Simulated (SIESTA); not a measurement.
A self-consistent single point of InCuS2 (I-42d, 8 atoms in the cell) with SIESTA.

Level of theory: GGA PBEsol, numerical atomic orbitals DZP, PseudoDojo PBEsol standard norm-conserving potentials (rewritten from UPF to PSML) run with SIESTA 5.4.2.

```
CELL_PARAMETERS angstrom
     -2.81182     2.81182     5.66711
      2.81182    -2.81182     5.66711
      2.81182     2.81182    -5.66711
ATOMIC_POSITIONS crystal
  In 0.50000 0.50000 0.00000
  In 0.25000 0.75000 0.50000
  Cu 0.75000 0.25000 0.50000
  Cu 0.00000 0.00000 0.00000
  S  0.87500 0.90380 0.52880
  S  0.09620 0.62500 0.97120
  S  0.37500 0.34620 0.47120
  S  0.65380 0.12500 0.02880
```

Reference input (self-consistent single point, DFT, GGA PBE, numerical atomic orbitals DZP, PseudoDojo PBE standard norm-conserving potentials (rewritten from UPF to PSML)): XC.functional = GGA; XC.authors = PBE; potentials = PseudoDojo PBE standard; PAO.BasisSize = DZP; PAO.EnergyShift = 0.01 Ry; MeshCutoff = 400 Ry; kgrid.MonkhorstPack = 4 4 4; OccupationFunction = MP; OccupationMPOrder = 0; ElectronicTemperature = 1578.21 K; MaxSCFIterations = 150; SCF.Mixer.Method = Broyden. This run's input differs from it in these lines:

```diff
@@ -1,2 +1,2 @@
-# files in the folder: In.psml Cu.psml S.psml (PseudoDojo PBE standard)
+# files in the folder: In.psml Cu.psml S.psml (PseudoDojo PBEsol standard)
 SystemName  InCuS2
@@ -30,3 +30,3 @@
 XC.functional                GGA
-XC.authors                   PBE
+XC.authors                   PBEsol
 PAO.BasisSize                DZP
```

Output, abridged:

```
        iscf     Eharris(eV)        E_KS(eV)     FreeEng(eV)     dDmax    Ef(eV) dHmax(eV)
   scf:    1   -12902.769167   -14387.207630   -14387.291972  1.419423  1.113368135.736180
   scf:    2   -14709.880735   -15057.596620   -15057.596620  2.027230 -4.232274 45.757648
   scf:    3   -15117.400073   -15089.513604   -15089.513604  0.282663 -4.101304 30.846493
   scf:    4   -15129.351311   -15114.496879   -15114.496882  0.535545 -3.831597  7.132862
   scf:    5   -15116.401947   -15116.251441   -15116.255617  0.128581 -3.514467  1.054449
   [... 5 lines left out ...]
   scf:   11   -15116.319810   -15116.319200   -15116.323233  0.002088 -3.598430  0.050139
   scf:   12   -15116.319334   -15116.319275   -15116.323290  0.000399 -3.600293  0.024657
   scf:   13   -15116.319334   -15116.319312   -15116.323309  0.000404 -3.601893  0.001116
   scf:   14   -15116.319311   -15116.319311   -15116.323309  0.000028 -3.602084  0.000890
SCF Convergence by DM+H criterion
max |DM_out - DM_in|         :     0.0000276521
max |H_out - H_in|      (eV) :     0.0008904558
SCF cycle converged after 14 iterations

Using DM_out to compute the final energy and forces

siesta: E_KS(eV) =           -15116.3193

siesta: E_KS - E_eggbox =    -15116.3193

siesta: Atomic forces (eV/Ang):
     1   -0.000479   -0.000952    0.000318
     2   -0.000952   -0.000479    0.000318
     3   -0.001772   -0.001687    0.001002
     4   -0.001687   -0.001772    0.001002
     5    0.109067    0.001713   -0.000795
     6    0.000923   -0.107395   -0.000449
     7   -0.107395    0.000923   -0.000449
     8    0.001713    0.109067   -0.000795
   Tot   -0.000584   -0.000584    0.000152
   Max    0.109067
   Res    0.044199    sqrt( Sum f_i^2 / 3N )
   Max    0.109067    constrained

   [... lines left out ...]
siesta: FreeEng =    -15116.323309
siesta: Cell volume =        179.223854 Ang**3
siesta:         -51.82747369        -52.03581143  kBar
   [... lines left out ...]

mulliken: Qtot =       88.000

Mulliken Atomic Populations:
Atom #   charge [q] valence [e]  Species
     1    -0.130274   13.130274  In
     2    -0.130274   13.130274  In
     3    -0.044695   19.044695  Cu
     4    -0.044695   19.044695  Cu
     5     0.087504    5.912496  S
     6     0.087465    5.912535  S
     7     0.087465    5.912535  S
     8     0.087504    5.912496  S
 Total     0.000000
```

The run converged in 14 iterations. Against the reference run the pressure goes from -1.82 to -5.18 GPa and the largest force goes from 0.052 to 0.109 eV/Å.

The starting cell comes from a database of computed structures (which also holds hypothetical and non-ambient phases and stackings), without a prior relaxation at this level. Its lattice was rescaled by a random factor within 2.5 % of one. Spin polarisation is off. Values carry the incompleteness of an atom-centred basis. The Mulliken charges depend strongly on that basis: here they come out positive on sulfur and negative on the metals, opposite to the real polarity, in which sulfur is the anion. With a pressure of about -5 GPa the cell is away from its equilibrium volume at this level. The run gives no clean gap (levels at the Fermi energy touch, overlap or are partly filled at this smearing), which alone does not show that the compound is a metal.

Cost on one core of a shared machine: roughly 80 s.
